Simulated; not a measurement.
The starting structures come from a database of crystals and need not be the phases stable at ambient conditions.

By PBEsol, the system below comes out a metal.

Input:

```yaml
crystal:
  lattice:
    - [4.76754, 0.00000, 0.00000]
    - [0.00000, 6.74232, 0.00000]
    - [0.00000, 3.37116, 3.37116]
  atoms:
    - { symbol: Cr, position: [0.86287, 0.86287, 0.27426] }
    - { symbol: Cr, position: [0.36287, 0.63713, 0.22574] }
    - { symbol: Cr, position: [0.13713, 0.36287, 0.00000] }
    - { symbol: Cr, position: [0.63713, 0.13713, 0.50000] }
    - { symbol: Ge, position: [0.15512, 0.15512, 0.68976] }
    - { symbol: Ge, position: [0.65512, 0.34488, 0.81024] }
    - { symbol: Ge, position: [0.84488, 0.65512, 0.00000] }
    - { symbol: Ge, position: [0.34488, 0.84488, 0.50000] }
```

Space group of this cell: P2_13. The cell is taken as given; by PBEsol its mean pressure is -6.9 GPa.

Signs of the converged moments (0: under 0.4 μB), in the order of the atoms: + + + + 0 0 0 0.

The current flows along the normal of the first two printed cell vectors, the (110) plane of the conventional cell. No spin-orbit coupling; the value is a mean over 0.1 eV about the Fermi level. The run is spin-polarised; the ferromagnetic order is imposed and was not compared with others.

### Question
Give the ballistic conductance per area that PBEsol yields.

### Answer
0.44 × 10¹⁵ S/m² for both spins, 0.23 from spin up and 0.21 from spin down (polarisation 5 %).
